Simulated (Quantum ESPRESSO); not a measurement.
## A self-consistent single point of SiOs (P2_13, 8 atoms in the cell) with Quantum ESPRESSO

Method of the run: LDA (PZ), GBRV 1.5 ultrasoft (LDA) pseudopotentials (plane waves; Quantum ESPRESSO).

Input:

```fortran
&control
  calculation = 'scf'
  prefix = 'pwscf'
  outdir = './tmp'
  pseudo_dir = './'
  verbosity = 'high'
  tprnfor = .true.
  tstress = .true.
/
&system
  ibrav = 0
  celldm(1) = 9.0064158127
  nat = 8
  ntyp = 2
  ecutwfc = 40
  ecutrho = 320
  occupations = 'fixed'
  nbnd = 46
/
&electrons
  conv_thr = 1.0d-10
/
ATOMIC_SPECIES
Si    28.0850  si_lda_v1.uspp.F.UPF
Os   190.2300  os_lda_v1.2.uspp.F.UPF
CELL_PARAMETERS alat
   1.0000000000     0.0000000000     0.0000000000
   0.0000000000     1.0000000000     0.0000000000
   0.0000000000     0.0000000000     1.0000000000
ATOMIC_POSITIONS alat
Si    0.1647600000    0.3352400000    0.6647600000
Si    0.3352400000    0.6647600000    0.1647600000
Si    0.6647600000    0.1647600000    0.3352400000
Si    0.8352400000    0.8352400000    0.8352400000
Os    0.8771700000    0.6228300000    0.3771700000
Os    0.6228300000    0.3771700000    0.8771700000
Os    0.3771700000    0.8771700000    0.6228300000
Os    0.1228300000    0.1228300000    0.1228300000
K_POINTS automatic
6 6 6  0 0 0
```

Output, abridged:

```
     Message from routine setup:
     using ibrav=0 with symmetry is DISCOURAGED, use correct ibrav instead
     G-vector sticks info
     --------------------
     sticks:   dense  smooth     PW     G-vecs:    dense   smooth      PW
     Sum        2077    1041    305                70655    24885    4067

     bravais-lattice index     =            0
     lattice parameter (alat)  =       9.0064  a.u.
     unit-cell volume          =     730.5602 (a.u.)^3
     number of atoms/cell      =            8
     number of atomic types    =            2
     number of electrons       =        80.00
     number of Kohn-Sham states=           46
     kinetic-energy cutoff     =      40.0000  Ry
     charge density cutoff     =     320.0000  Ry
     scf convergence threshold =      1.0E-10
     mixing beta               =       0.7000
     number of iterations used =            8  plain     mixing
     Exchange-correlation= SLA  PZ   NOGX NOGC
                           (   1   1   0   0   0   0   0)

     crystal axes: (cart. coord. in units of alat)
               a(1) = (   1.000000   0.000000   0.000000 )
               a(2) = (   0.000000   1.000000   0.000000 )
               a(3) = (   0.000000   0.000000   1.000000 )

     reciprocal axes: (cart. coord. in units 2 pi/alat)
               b(1) = (  1.000000  0.000000  0.000000 )
               b(2) = (  0.000000  1.000000  0.000000 )
               b(3) = (  0.000000  0.000000  1.000000 )

     ./si_lda_v1.uspp.F.UPF
     Pseudo is Ultrasoft + core correction, Zval =  4.0
     Using radial grid of  899 points,  6 beta functions with:
     Q(r) pseudized with  8 coefficients,  rinner =    0.900   0.900   0.900
                                                       0.900   0.900

     ./os_lda_v1.2.uspp.F.UPF
     Pseudo is Ultrasoft + core correction, Zval = 16.0
     Using radial grid of  983 points,  8 beta functions with:
   [... lines left out ...]
         1        Si     tau(   1) = (  0.1647600  0.3352400  0.6647600  )
         2        Si     tau(   2) = (  0.3352400  0.6647600  0.1647600  )
         3        Si     tau(   3) = (  0.6647600  0.1647600  0.3352400  )
         4        Si     tau(   4) = (  0.8352400  0.8352400  0.8352400  )
         5        Os     tau(   5) = (  0.8771700  0.6228300  0.3771700  )
         6        Os     tau(   6) = (  0.6228300  0.3771700  0.8771700  )
         7        Os     tau(   7) = (  0.3771700  0.8771700  0.6228300  )
         8        Os     tau(   8) = (  0.1228300  0.1228300  0.1228300  )

     number of k points=    24
                       cart. coord. in units 2pi/alat
        k(    1) = (   0.0000000   0.0000000   0.0000000), wk =   0.0092593
        k(    2) = (   0.0000000   0.0000000   0.1666667), wk =   0.0555556
        k(    3) = (   0.0000000   0.0000000   0.3333333), wk =   0.0555556
   [... 21 lines left out ...]

     Dense  grid:    70655 G-vectors     FFT dimensions: (  54,  54,  54)

     Smooth grid:    24885 G-vectors     FFT dimensions: (  40,  40,  40)

     Initial potential from superposition of free atoms

     starting charge      77.9975, renormalised to      80.0000

     negative rho (up, down):  6.578E-01 0.000E+00
     Self-consistent Calculation

     iteration #  1     ecut=    40.00 Ry     beta= 0.70
     Davidson diagonalization with overlap

---- Real-time Memory Report at c_bands before calling an iterative solver
           671 MiB given to the printing process from OS
           110 MiB allocation reported by mallinfo(arena+hblkhd)
------------------
     ethr =  1.00E-02,  avg # of iterations =  2.0

     Threshold (ethr) on eigenvalues was too large:
     Diagonalizing with lowered threshold

     Davidson diagonalization with overlap

---- Real-time Memory Report at c_bands before calling an iterative solver
           740 MiB given to the printing process from OS
           141 MiB allocation reported by mallinfo(arena+hblkhd)
------------------
     ethr =  8.84E-04,  avg # of iterations =  1.0

     negative rho (up, down):  6.565E-01 0.000E+00

     total energy              =    -833.56590682 Ry
     estimated scf accuracy    <       0.78272821 Ry

     iteration #  2     ecut=    40.00 Ry     beta= 0.70
     Davidson diagonalization with overlap

   [... lines left out ...]
     estimated scf accuracy    <       0.01519046 Ry

   [... 4 blocks of this kind left out ...]

     iteration #  8     ecut=    40.00 Ry     beta= 0.70
     Davidson diagonalization with overlap

---- Real-time Memory Report at c_bands before calling an iterative solver
           749 MiB given to the printing process from OS
           149 MiB allocation reported by mallinfo(arena+hblkhd)
------------------
     ethr =  2.15E-11,  avg # of iterations =  6.4

     negative rho (up, down):  6.404E-01 0.000E+00

     total energy              =    -833.88137363 Ry
     estimated scf accuracy    <       0.00000002 Ry

     iteration #  9     ecut=    40.00 Ry     beta= 0.70
     Davidson diagonalization with overlap

---- Real-time Memory Report at c_bands before calling an iterative solver
           750 MiB given to the printing process from OS
           150 MiB allocation reported by mallinfo(arena+hblkhd)
------------------
     ethr =  2.04E-11,  avg # of iterations =  2.0

     negative rho (up, down):  6.404E-01 0.000E+00
     End of self-consistent calculation

          k = 0.0000 0.0000 0.0000 (  3119 PWs)   bands (ev):

   -67.2149 -67.1908 -67.1908 -67.1908 -26.7925 -26.7925 -26.7925 -26.6366
   -26.6366 -26.6366 -26.6240 -26.4854 -26.4854 -26.4235 -26.4235 -26.4235
     5.6443  10.2195  10.2195  10.2195  12.7694  12.7694  12.7694  13.7452
    14.0150  14.0150  14.0150  14.6479  14.6479  14.6479  14.8994  14.8994
    16.0808  16.0808  16.0808  18.3756  18.3756  18.3756  18.8397  18.8397
    20.3815  20.3815  20.3815  22.3865  22.3865  22.3865

     occupation numbers
     1.0000   1.0000   1.0000   1.0000   1.0000   1.0000   1.0000   1.0000
     1.0000   1.0000   1.0000   1.0000   1.0000   1.0000   1.0000   1.0000
     1.0000   1.0000   1.0000   1.0000   1.0000   1.0000   1.0000   1.0000
     1.0000   1.0000   1.0000   1.0000   1.0000   1.0000   1.0000   1.0000
     1.0000   1.0000   1.0000   1.0000   1.0000   1.0000   1.0000   1.0000
     0.0000   0.0000   0.0000   0.0000   0.0000   0.0000

          k = 0.0000 0.0000 0.1667 (  3098 PWs)   bands (ev):

   -67.2137 -67.1947 -67.1904 -67.1884 -26.8127 -26.7968 -26.7626 -26.6653
   -26.6486 -26.6295 -26.5961 -26.4832 -26.4755 -26.4312 -26.4307 -26.4208
     5.8584   9.5457  10.2291  10.6165  12.0924  12.9323  13.3494  13.5749
    13.5984  13.9464  14.5258  14.5432  14.6494  14.9267  14.9831  15.0448
    15.7854  16.1651  16.4695  17.9110  18.0419  18.6801  18.8022  18.8752
    19.8788  20.2200  20.7552  22.1848  22.3243  22.5288

     occupation numbers
     1.0000   1.0000   1.0000   1.0000   1.0000   1.0000   1.0000   1.0000
     1.0000   1.0000   1.0000   1.0000   1.0000   1.0000   1.0000   1.0000
     1.0000   1.0000   1.0000   1.0000   1.0000   1.0000   1.0000   1.0000
     1.0000   1.0000   1.0000   1.0000   1.0000   1.0000   1.0000   1.0000
     1.0000   1.0000   1.0000   1.0000   1.0000   1.0000   1.0000   1.0000
     0.0000   0.0000   0.0000   0.0000   0.0000   0.0000

   [... 22 blocks of this kind left out ...]

     highest occupied, lowest unoccupied level (ev):    18.9935   19.5105

!    total energy              =    -833.88137363 Ry
   [... lines left out ...]
     hartree contribution      =     148.56224859 Ry
     xc contribution           =    -167.29267296 Ry
     ewald contribution        =    -607.73870667 Ry

     convergence has been achieved in   9 iterations

     negative rho (up, down):  6.404E-01 0.000E+00

     Forces acting on atoms (cartesian axes, Ry/au):

     atom    1 type  1   force =     0.00068346   -0.00068346    0.00068346
     atom    2 type  1   force =    -0.00068346    0.00068346    0.00068346
     atom    3 type  1   force =     0.00068346    0.00068346   -0.00068346
     atom    4 type  1   force =    -0.00068346   -0.00068346   -0.00068346
     atom    5 type  2   force =     0.00158859   -0.00158859    0.00158859
     atom    6 type  2   force =    -0.00158859    0.00158859    0.00158859
     atom    7 type  2   force =     0.00158859    0.00158859   -0.00158859
     atom    8 type  2   force =    -0.00158859   -0.00158859   -0.00158859

     Total force =     0.005991     Total SCF correction =     0.000007

     negative rho (up, down):  6.404E-01 0.000E+00
          total   stress  (Ry/bohr**3)                   (kbar)     P=      -68.54
  -0.00046595   0.00000000   0.00000000          -68.54        0.00        0.00
   0.00000000  -0.00046595   0.00000000            0.00      -68.54        0.00
   0.00000000   0.00000000  -0.00046595            0.00        0.00      -68.54

   JOB DONE.
```

The run converged in 9 iterations.

The starting cell comes from a database of computed structures (which also holds hypothetical and non-ambient phases and stackings), without a prior relaxation at this level. Spin-orbit coupling is off. With a pressure of about -7 GPa the cell is away from its equilibrium volume at this level.

Cost on one core of a shared machine: roughly 2 min.
